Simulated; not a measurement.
Input:

```xyz
7
Lattice="1.6322 0.9423 8.4451 -1.6322 0.9423 8.4451 0.0000 -1.8847 8.4451" Properties=species:S:1:pos:R:3 pbc="T T T"
In     0.0000     0.0000    25.2652
Ga     0.0000     0.0000     5.3899
Zn     0.0000     0.0000    19.7958
O      0.0000     0.0000     3.4433
O      0.0000     0.0000    22.2662
O      0.0000     0.0000     7.3143
O      0.0000     0.0000    17.8662
```

No spin polarisation.

The values are results of PBEsol, without spin-orbit coupling, earlier PAW set, not measurements. Γ-centred 12×12×12 mesh, Fermi–Dirac width 0.05 eV.

Problem. Predict the gap character, valence-band top at Γ and band gap.

Solution. The gap character comes out as direct at Γ. The valence-band top at Γ (three highest levels, from the VBM) is 0.00, 0.00, -0.66 eV. The band gap is 1.36 eV.

Load acts through the strain it causes; cell and atoms are relaxed under it. Stability against distortions was not tested. No other phases were tried under pressure. The cell was made from an ordered model of ZnInGaO4 (space group R3m, No. 160) by this change: pressure 9 GPa. The model keeps Ga and Zn in separate layers, whereas in the real crystal they share the same sites at random.
